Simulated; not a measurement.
A set of cells, compared by their work function (top / bottom face where they differ).

Cell A: a sheet of composition Y2 laid out as a (0001) plane of Y (hcp, P6₃/mmc), 2 atoms, hexagonal cell of 3.65 Å (11.6 Å²), symmetry P-3m1, 2.6 Å thick under 16 Å of vacuum, in-plane vectors held at the crystal's; planes from bottom to top: Y × 2; all atoms within 0.5 Å of the crystal's sites, so no reconstruction; a model cell; spin state with PBE: run without spin, k-point mesh 15×15×1.
```xyz
2
Lattice="3.6525 0.0000 0.0000 1.8262 3.1632 0.0000 0.0000 0.0000 18.8322" Properties=species:S:1:pos:R:3 pbc="T T T"
Y      3.6525     2.1088     8.0931
Y      0.0000     0.0000    10.7390
```

Cell B: a slab of Y (hcp, P6₃/mmc) cut along (0001), 4 atoms, hexagonal cell of 3.65 Å (11.6 Å²), symmetry P-3m1, 8.4 Å thick under 16 Å of vacuum, in-plane vectors held at the crystal's; planes from bottom to top: Y × 4; all atoms within 0.5 Å of the crystal's sites, so no reconstruction; spin state with PBE: run without spin, k-point mesh 15×15×1.
```yaml
crystal:
  lattice:
    - [3.65250, 0.00000, 0.00000]
    - [1.82625, 3.16315, 0.00000]
    - [0.00000, 0.00000, 24.49648]
  atoms:
    - { symbol: Y, position: [0.66667, 0.66667, 0.32777] }
    - { symbol: Y, position: [0.00000, 0.00000, 0.44089] }
    - { symbol: Y, position: [0.66667, 0.66667, 0.55911] }
    - { symbol: Y, position: [0.00000, 0.00000, 0.67223] }
```

Cell C: a slab of Y (hcp, P6₃/mmc) cut along (0001), 8 atoms, hexagonal cell of 3.65 Å (11.6 Å²), symmetry P-3m1, 19.8 Å thick under 16 Å of vacuum, in-plane vectors held at the crystal's; planes from bottom to top: Y × 8; all atoms within 0.5 Å of the crystal's sites, so no reconstruction; spin state with PBE: run without spin, k-point mesh 15×15×1.
```
CELL_PARAMETERS angstrom
      3.65250     0.00000     0.00000
      1.82625     3.16315     0.00000
      0.00000     0.00000    35.82513
ATOMIC_POSITIONS crystal
  Y  0.66667 0.66667 0.22312
  Y  0.00000 0.00000 0.30053
  Y  0.66667 0.66667 0.38072
  Y  0.00000 0.00000 0.46024
  Y  0.66667 0.66667 0.53976
  Y  0.00000 0.00000 0.61928
  Y  0.66667 0.66667 0.69947
  Y  0.00000 0.00000 0.77688
```

Computed with an electronic-structure code (plane waves, PAW), the program's default PAW set, cutoff 420 eV, 500 eV for r2SCAN. The structures are at rest with PBE, within the held lattices; other levels are single points on them. Neutral cells; Fermi-Dirac smearing of at most 0.10 eV in the solids, energies taken to zero width. The lattices are those relaxed with PBE or held as stated, so at other levels the solids can be strained, which adds to the spread. The structures are the rest points that the relaxations reached, not proven lowest. Values are for these cell sizes. The runs are scalar-relativistic, without spin-orbit coupling. A dispersion term ran beside these levels; it doesn't touch the electrons. Vacuum level less Fermi level; the slabs are metallic.

Q: Predict the work function (top / bottom face where they differ) (eV) of each cell with r2SCAN.

A: 
| system | r2SCAN |
|---|---|
| A | 3.30 |
| B | 3.39 |
| C | 3.39 |

With r2SCAN the top face's value is lowest for A and highest for B and C.

Q: Does the picture change with the functional?

A: 
```
system   PBE
------  ----
A       3.28
B       3.35
C       3.35
```

With PBE the top face's value is lowest for A and highest for B and C.

The program is a quantum-chemistry and plane-wave code.
